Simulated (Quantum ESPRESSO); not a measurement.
# A series of runs on CuZn (Pm-3m, 2 atoms in the cell)

```xyz
2
Lattice="2.9500 0.0000 0.0000 0.0000 2.9500 0.0000 0.0000 0.0000 2.9500" Properties=species:S:1:pos:R:3 pbc="T T T"
Zn     1.4750     1.4750     1.4750
Cu     0.0000     0.0000     0.0000
```

Base run A: PBE, SSSP 1.1.2 efficiency (PBE) pseudopotentials run with Quantum ESPRESSO 7.5, self-consistent single point.

Its settings: ecutwfc = 50 Ry; ecutrho = 400 Ry; occupations = smearing; smearing = mp; degauss = 0.0073499 Ry; potentials = {Zn: Zn_pbe_v1.uspp.F.UPF, Cu: Cu_pbe_v1.2.uspp.F.UPF}; K_POINTS = automatic 11 11 11 1 1 1; conv_thr = 1e-09 Ry; mixing_beta = 0.7.

The starting cell has typed, rounded lattice constants, without a prior relaxation at this level. Spin polarisation is off in run A.

ΔF is the free energy per atom less that of run A. 

```json
[
 {"run": "A", "change": "base", "ΔF (meV/atom)": "0.00", "pressure (GPa)": "0.84", "k-points": "56"},
 {"run": "B", "change": "parallel starting moments (0 0.05 μB); nspin: default → 2", "ΔF (meV/atom)": "0.03", "pressure (GPa)": "0.89", "k-points": "56"},
 {"run": "C", "change": "parallel starting moments (0 0.25 μB); nspin: default → 2", "ΔF (meV/atom)": "0.03", "pressure (GPa)": "0.98", "k-points": "56"},
 {"run": "D", "change": "parallel starting moments (0 1 μB); nspin: default → 2", "ΔF (meV/atom)": "0.03", "pressure (GPa)": "0.97", "k-points": "56"},
 {"run": "E", "change": "parallel starting moments (0 1.5 μB); nspin: default → 2", "ΔF (meV/atom)": "0.03", "pressure (GPa)": "0.92", "k-points": "56"},
 {"run": "F", "change": "non-collinear run, moments along x (0 1 μB); noncolin: default → true; angle1(2): default → 90; angle2(2): default → 0", "ΔF (meV/atom)": "0.03", "pressure (GPa)": "0.80", "k-points": "126"}
]
```

Lowest: runs A, B, C, D, E, F: all ended within 1 meV/atom. Runs B to E lost their starting moments and ended non-magnetic, like run A. The spread in pressure, 0.80 to 0.98 GPa, is therefore numerical noise and no effect of magnetism. States that were not tried could lie lower.
